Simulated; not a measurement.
Take W in the bcc (W type) structure (space group Im-3m, No. 229; a = 3.1838 Å; relaxed with 0.1 eV smearing) as the base. Axes: x, y, z lie along the cube axes.

Computed with PBE (PAW, no spin-orbit coupling).

Modification: the cell is stretched by 2.00 % along z with no lateral relaxation; the atoms relax in the strained cell.

Problem. Predict the stress tensor and what it implies for the stiffness.

Solution. Stress of the strained cell less that of the base (GPa, compression positive):
```
   -3.8     0.0     0.0
    0.0    -3.8     0.0
    0.0     0.0    -9.5
```

Then −Δσ_ii/ε with ε = 0.0200 gives secant stiffness values (nonlinear terms included at this strain): C33 ≈ 476 GPa, C13 ≈ 189 GPa and C23 ≈ 189 GPa.

As a check, the harmonic strain energy −½ V₀ Δσ:ε is 9.6 meV/atom; the computed energy rise is 9.8 meV/atom.

Stability against distortions was not tested. The final runs are not spin-polarised.
